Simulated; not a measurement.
Troubleshooting the program: a failed run on NaLiYb₂F₈ (P1, 24 atoms in the cell). The aim is a self-consistent single point with DFT, PBEsol, plane waves, default PAW files made with PBE.

Cell that was meant: a = 6.6051 Å, b = 6.6051 Å, c = 6.9674 Å, α = 90.00°, β = 90.00°, γ = 76.82°.

Part of the input:

Input:
```yaml
magnetization:
  spin_polarized: true
scf:
  occupations: { method: fixed }
output:
  forces: true
  eigenvalues: true
```

The program printed (abridged):

```
Error: inconsistent input (scf.occupations.method, magnetization): a σ = 0 step fill (method: fixed, or a smearing width below the step floor) with no hard lock on the total moment puts the same N_el/2 bands in each spin channel, which gives a total moment of zero, but the starting moments sum to +4.0000 μB; make the starting moments (crystal.atoms[].spin / magnetization.per_species / magnetization.initial_magnetization) sum to zero, or set magnetization.spin_locking.lock_magnetization: hard with an even integer magnetization.initial_magnetization, or use a smearing method with a finite width, such as fermi_dirac
```

Q: From the messages shown, name the fault and mend the input.

A: The fault is fixed occupations in a spin-polarised run with a free moment. Such a fill puts equally many electrons in each spin channel, so the total moment would be zero, but the starting moments sum to 4 μB. To fix it, use a smearing, or fix the total moment. The program stopped before any SCF iteration.

An input that runs soundly differs in these lines (not the only fix; some lines may just follow from the change or write a value another way):
```diff
-  occupations: { method: fixed }
+  occupations: { method: fermi_dirac, width: 0.1 }
```

With that input, the run converged in 37 iterations: free energy E − TS (on the zero of these files) -70907.7964 eV; Fermi level (on the code's own zero) 5.37 eV; pressure -0.01 GPa; largest force (vector length) 1.113 eV/Å; size of the cell's spin moment 3.99 μB (DFT, PBEsol, plane waves, default PAW files made with PBE).

On the sound input: the starting cell comes from a database of published, mostly measured structures (it also holds non-ambient and calculated ones), without a prior relaxation at this level. Its atoms were displaced at random from the sites of space group no. 15. The magnetic order is the one reached from the typed start; others were not searched systematically. With U or open f shells several self-consistent states can exist. The f electrons are in the valence without U or exact exchange, which can misplace them near the Fermi level. Spin-orbit terms, which matter for f shells, are left out. Forces in this geometry exceed 1 eV/Å. The program's pressure includes its estimate of the finite-basis (Pulay) stress. Without the estimate this run gives -0.70 GPa. Without a gap this mesh is coarse (it stands for a supercell whose shortest vector is 14 Å).
